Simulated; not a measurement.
Base system: Mg3Sb2 (space group P-3m1, No. 164; a = 4.567 Å, c = 7.247 Å).

Structures relaxed with Kohn–Sham DFT with the r2SCAN functional, run with PAW and 500 eV plane waves, no SOC.

Base:

Simulated powder pattern, Mo Kα, λ = 0.71073 Å (kinematic, ideal powder, no thermal factors, no anomalous dispersion; the 14 strongest lines at most, above 2 %, up to 2θ = 40°):

```csv
2θ (°),I/Imax (%),hkl
10.31,32,(100)
11.26,27,(002)
11.75,100,(011)
15.29,52,(012)
17.91,56,(110)
19.85,42,(103)
21.20,31,(112)
21.47,21,(201)
23.63,16,(202)
26.86,17,(023)
28.10,19,(121)
29.80,15,(122)
31.28,11,(300)
32.47,19,(213)
```

One thing is altered: cell and atoms relaxed at a pressure of 60 GPa.

**Question.** How do the reflections move or split?

**Answer.** 
Simulated powder pattern, Mo Kα, λ = 0.71073 Å (kinematic, ideal powder, no thermal factors, no anomalous dispersion; the 14 strongest lines at most, above 2 %, up to 2θ = 40°):

```tsv
2θ (°)	d (Å)	I/Imax (%)	hkl
12.07	3.379	35	(100)
13.35	3.058	21	(002)
13.80	2.957	100	(011)
18.04	2.267	66	(012)
20.99	1.951	57	(110)
23.49	1.745	34	(103)
24.96	1.645	24	(112)
25.21	1.628	20	(201)
27.81	1.479	19	(202)
29.56	1.393	13	(014)
31.71	1.301	13	(023)
33.03	1.250	17	(121)
35.10	1.178	17	(122)
38.34	1.082	14	(213)
```

The indices refer to the base's conventional cell; one index is shown for lines that coincide.

Load acts through the strain it causes; cell and atoms are relaxed under it. Stability against distortions was not tested. No other phases were tried under pressure. All final runs are without spin polarisation.
